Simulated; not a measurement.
## How a calculation on CdO₂ (P-3m1, 3 atoms in the cell) responds to its settings

```cif
data_CdO2
_chemical_formula_sum 'Cd1 O2'
_space_group_name_H-M_alt 'P-3m1'
_space_group_IT_number 164
_space_group_name_Hall '-P 3 2"'
_cell_length_a 3.47623
_cell_length_b 3.47623
_cell_length_c 4.14808
_cell_angle_alpha 90.000
_cell_angle_beta 90.000
_cell_angle_gamma 120.000
loop_
_atom_site_label
_atom_site_type_symbol
_atom_site_symmetry_multiplicity
_atom_site_Wyckoff_symbol
_atom_site_fract_x
_atom_site_fract_y
_atom_site_fract_z
_atom_site_occupancy
Cd1 Cd 1 a 0.00000 0.00000 0.00000 1
O1 O 2 d 0.33333 0.66667 0.24422 1
```

Base run A: LDA (PW92), default PAW files made with PBE, self-consistent single point.

Its settings: kpoints.mp_grid.grid = 14 14 11; hamiltonian.xc = lda; hamiltonian.pseudopotentials = {kind: paw} (the program's default PAW files); scf.occupations.method = gaussian; scf.occupations.width = 0.0073 Ry.

The starting cell comes from a database of computed structures, without a prior relaxation at this level. It is a hypothetical layered CdI₂-type structure without O–O bonds, not the known cadmium peroxide, which has the pyrite structure with O–O pairs. All runs are without spin polarisation, so a magnetic state from holes in the O 2p bands was not tried. In the base run, with a pressure of about -15 GPa the cell is away from its equilibrium volume at this level. The program's pressure includes its estimate of the finite-basis (Pulay) stress. The run gives no clean gap (levels at the Fermi energy touch, overlap or are partly filled at this smearing), which alone does not show that the compound is a metal.

ΔF is the free energy per atom less that of run A. 

```csv
run,"scf.occupations.width, scf.occupations.method",ΔF (meV/atom),pressure (GPa),largest force (eV/Å),TS (meV/atom)
A,"0.0073 Ry, gaussian",0.00,-14.96,0.493,8.3
B,"0.0037 Ry, gaussian",3.0,-15.01,0.489,2.1
C,"0.0147 Ry, gaussian",-12.8,-14.73,0.515,33.7
D,"0.0037 Ry, fermi_dirac",-2.9,-14.91,0.499,14.1
E,"0.0147 Ry, fermi_dirac",-89.9,-13.76,0.567,158.7
F,"0.0037 Ry, methfessel_paxton",4.1,-15.03,0.490,-0.1
G,"0.0073 Ry, methfessel_paxton",4.2,-15.04,0.484,-0.3
H,"0.0037 Ry, cold",4.0,-15.03,0.487,0.1
I,"0.022 Ry, cold",-1.26,-14.90,0.508,14.8
J,"default, tetrahedron",4.1,-15.04,0.497,0.0
```

Run J against A: The free energy rises by 4.1 meV/atom, the pressure hardly changes (-14.96 to -15.04 GPa) and the largest force hardly changes (0.493 to 0.497 eV/Å).

Run D against A: The free energy drops by 2.9 meV/atom, the pressure hardly changes (-14.96 to -14.91 GPa) and the largest force hardly changes (0.493 to 0.499 eV/Å).

Keys are those of the program.
